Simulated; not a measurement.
# A computed series for CoPtO2: pressure series

Take CoPtO2 (space group R-3m, No. 166; non-magnetic) as the base.

```yaml
crystal:
  lattice:
    - [1.42693, 0.82384, 5.96626]
    - [-1.42693, 0.82384, 5.96626]
    - [0.00000, -1.64768, 5.96626]
  atoms:
    - { symbol: Co, position: [0.50000, 0.50000, 0.50000] }
    - { symbol: Pt, position: [0.00000, 0.00000, 0.00000] }
    - { symbol: O, position: [0.11236, 0.11236, 0.11236] }
    - { symbol: O, position: [0.88764, 0.88764, 0.88764] }
```

Cell and atoms are relaxed at each pressure.

Levels (PAW): PBE (420 eV, scalar-relativistic without spin-orbit coupling); PBEsol (420 eV, spin-orbit coupling left out).

The base cell above is that of PBE; each level relaxes its own structures.

```
case              c/a ratio, PBE  c/a ratio, PBEsol
----------------  --------------  -----------------
pressure −2 GPa            6.258              6.293
pressure −1 GPa            6.265              6.299
pressure 0.3 GPa           6.274              6.306
pressure 0.7 GPa           6.276              6.309
pressure 1.5 GPa           6.281              6.313
pressure 3 GPa             6.291              6.322
pressure 5 GPa             6.303              6.333
pressure 7.5 GPa           6.317              6.346
pressure 10 GPa            6.331              6.358
```

PBE lies below PBEsol in every row, by 0.027 to 0.034. They put the cases in the same order.

Load acts through the strain it causes; cell and atoms are relaxed under it. Whether these cells are dynamically stable was not tested. Competing high-pressure phases were not computed. Starting moments died away, wholly or in part, for the base; another magnetic solution may exist. No Hubbard U is applied and the magnetic state is the run's own (CoPtO2 not spin-polarised; CoPtO2 non-magnetic); other magnetic orders, which need larger cells, were not tried and can change the gap. The base started in P1 and relaxed to R-3m at this level. The final runs are not spin-polarised. An odd electron count without spin: CoPtO2.
